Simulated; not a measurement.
## Worked sum: energy change on adding Ru to slab B from Ru (hcp)

This concerns the energy change on adding Ru to slab B from Ru (hcp). Reaction: cell B + Ru (hcp) → cell A. Negative: the products are lower in energy.

A: a slab of TiN (rock salt, Fm-3m) cut along (100), 55 atoms, square cell of 9.01 Å (81.2 Å²), symmetry P4mm within 0.02 Å, 6.1 Å thick under 16 Å of vacuum, in-plane vectors held at the crystal's; planes from bottom to top: Ti9N9 × 3 | Ru, its two faces unlike (dipole correction applied); added, foreign or displaced atoms, above the top plane: Ru bound to 1 N at 1.86 Å; partly filled levels (a metallic host or states in the gap) with PBE; against B it holds Ru more, on a cell with 18 atoms a plane. Spin state of A with PBE: no moments.

B: a slab of TiN (rock salt, Fm-3m) cut along (100), 54 atoms, square cell of 9.01 Å (81.2 Å²), symmetry P4/mmm within 0.02 Å, 4.4 Å thick under 16 Å of vacuum, in-plane vectors held at the crystal's; planes from bottom to top: Ti9N9 × 3; all atoms within 0.5 Å of the crystal's sites, so no reconstruction; spin state with PBE: no moments.

The program with PAW potentials; structures come from PBE relaxations, nuclei static, no net charge. The program runs with its default PAW set. Other levels take these structures. The lattices are those relaxed with PBE, so at other levels the solids can be strained, which adds to the spread. Larger cells are relaxed from a start prepared with the learned potential CHGNet, on a coarser mesh till forces fall under 0.03 eV/Å, which some starts already meet. A dispersion term (D3(BJ), or D4 for r2SCAN) was computed beside these levels and is taken off wherever the name lacks it. The d electrons get no Hubbard U. Cell A has symmetry P4mm within 0.02 Å and got no random move, so less symmetric positions, which may lie lower, weren't tried.

Total energies of the cells in eV, at zero smearing width. They compare only within one column; the weights balance every element.

| cell | atoms | weight | PBE | LDA |
|---|---|---|---|---|
| A: TiN(100) slab with Ru | 55 | +1 | -83814.77787 | -82096.68644 |
| B: TiN(100) slab | 54 | −1 | -77939.33925 | -76342.00829 |
| Ru (hcp) | 2 | −1/2 | -11757.37694 | -11516.51503 |

PBE: (-83814.77787) − (-77939.33925) − 1/2 × (-11757.37694) = 3.250 eV.

LDA: (-82096.68644) − (-76342.00829) − 1/2 × (-11516.51503) = 3.579 eV.

What follows from the PBE value: Per mole of the reaction as written, 3.250 eV × 96.485 = 313.6 kJ.
